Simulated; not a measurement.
End structure of Cl on the 1x1 (100) surface of rock-salt MgO (cut with top plane Mg + O), one in a 2x2 cell, started at the site 'top Mg':

```yaml
crystal:
  lattice:
    - [6.01553, 0.00000, 0.00000]
    - [0.00000, 6.01553, 0.00000]
    - [0.00000, 0.00000, 25.50000]
  atoms:
    - { symbol: Mg, position: [0.25000, 0.25000, 0.37584] }
    - { symbol: Mg, position: [0.25000, 0.75000, 0.37584] }
    - { symbol: Mg, position: [0.75000, 0.25000, 0.37584] }
    - { symbol: Mg, position: [0.75000, 0.75000, 0.37584] }
    - { symbol: O, position: [0.00000, 0.00000, 0.37390] }
    - { symbol: O, position: [0.00000, 0.50000, 0.37390] }
    - { symbol: O, position: [0.50000, 0.00000, 0.37390] }
    - { symbol: O, position: [0.50000, 0.50000, 0.37390] }
    - { symbol: Mg, position: [0.00000, 0.00000, 0.45809] }
    - { symbol: Mg, position: [0.00000, 0.50000, 0.45809] }
    - { symbol: Mg, position: [0.50000, 0.00000, 0.45809] }
    - { symbol: Mg, position: [0.50000, 0.50000, 0.45809] }
    - { symbol: O, position: [0.25000, 0.25000, 0.45846] }
    - { symbol: O, position: [0.25000, 0.75000, 0.45846] }
    - { symbol: O, position: [0.75000, 0.25000, 0.45846] }
    - { symbol: O, position: [0.75000, 0.75000, 0.45846] }
    - { symbol: Mg, position: [0.25167, 0.24833, 0.54226] }
    - { symbol: Mg, position: [0.25167, 0.75167, 0.54226] }
    - { symbol: Mg, position: [0.74833, 0.24833, 0.54226] }
    - { symbol: Mg, position: [0.74833, 0.75167, 0.54226] }
    - { symbol: O, position: [0.00000, 0.00000, 0.54137] }
    - { symbol: O, position: [0.00000, 0.50000, 0.54110] }
    - { symbol: O, position: [0.50000, 0.00000, 0.54139] }
    - { symbol: O, position: [0.50000, 0.50000, 0.54137] }
    - { symbol: Mg, position: [0.00000, 0.00000, 0.62557] }
    - { symbol: Mg, position: [0.00000, 0.50000, 0.62483] }
    - { symbol: Mg, position: [0.50000, 0.00000, 0.63140] }
    - { symbol: Mg, position: [0.50000, 0.50000, 0.62557] }
    - { symbol: O, position: [0.24691, 0.25309, 0.62447] }
    - { symbol: O, position: [0.24691, 0.74691, 0.62447] }
    - { symbol: O, position: [0.75309, 0.25309, 0.62447] }
    - { symbol: O, position: [0.75309, 0.74691, 0.62447] }
    - { symbol: Cl, position: [0.50000, 0.00000, 0.72652] }
```

Slab: 33 atoms, 6.4 Å thick at the start under the adsorbate (thin: gaps and levels are the slab's own); k 3x3x1, smearing 0.01 eV, dipole-corrected; single point; on the structure that PBE left under its start's symmetry; spin-polarised, ending with about 1.0 μB a cell, a value that depends on the mesh; orders that need a larger cell were not tried, no spin-orbit, no U, no dispersion correction. The slab shows no gap on its mesh. The program's check for a lower electronic state was not made.

A negative adsorption energy means that the adsorbate is more stable on the surface than in its reference.

Q: What change of the step from the bottom to the top vacuum level, against the clean slab does r2SCAN, at the PBE geometry and the start's symmetry give?

A: 2.44 eV

Q: What adsorption energy against ½ Cl2(g) at the same level does r2SCAN, at the PBE geometry and the start's symmetry give?

A: 0.50 eV
